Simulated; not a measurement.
Model: beta-cristobalite SiO2(111) with single silanols, 2x2 cell, lowest Si atoms H-capped and held; cell 10.3 x 10.3 Å at 60°; in-plane lattice constant set by hand; about 7 Å thick over the host's atoms, 24 atoms held. Level of theory: PBE-D3(BJ) (plane waves to 420 eV, PAW). k mesh 1 x 1 x 1. The slab states were run without spin polarisation. Results hold for this slab, coverage and mesh. Energies are static: no zero-point or thermal part. Each state was relaxed from one prepared geometry.

One H2O a cell is brought to the surface left by an earlier step (the surface fragment of TMB exchanges a second ligand with a neighbouring O-H group), after CH4 has left. Relaxed result near the molecule:

```
atom     x (Å)   y (Å)   z (Å)
------  ------  ------  ------
Si(0)   10.287   0.196   7.522
Si(4)    2.739   4.200   7.647
Si(12)   7.885   4.090   7.530
O(19)    3.190   2.812   6.926
O(48)    9.550   0.983   8.805
O(50)    8.212   3.102   8.844
O(52)    2.646   3.958   9.279
H(53)   12.124   3.645   9.640
O(54)    5.071  -0.273   9.281
H(55)    4.981   0.623   9.697
B(a0)    9.226   2.242   9.325
C(a5)   10.009   2.731  10.603
H(a6)    9.401   2.520  11.499
H(a7)   10.960   2.200  10.754
H(a8)   10.159   3.820  10.613
O(c0)    4.918   2.326  10.171
H(c1)    5.721   2.803   9.908
H(c2)    4.169   2.909   9.920
```

**Question.** What is the adsorption energy against the free H2O and the slab before, and how much of it is dispersion?

**Answer.** -0.66 eV (negative: bound); the D3 term gives -0.15 eV of it. Its closest contacts to the rest of the cell: O(c0)...H(55) 1.77 Å, H(c2)...O(52) 1.96 Å, H(c1)...H(55) 2.31 Å.

Here TMB is trimethylboron. The cristobalite slab is an idealised model of a hydroxylated silica surface, not a relaxed bulk phase.
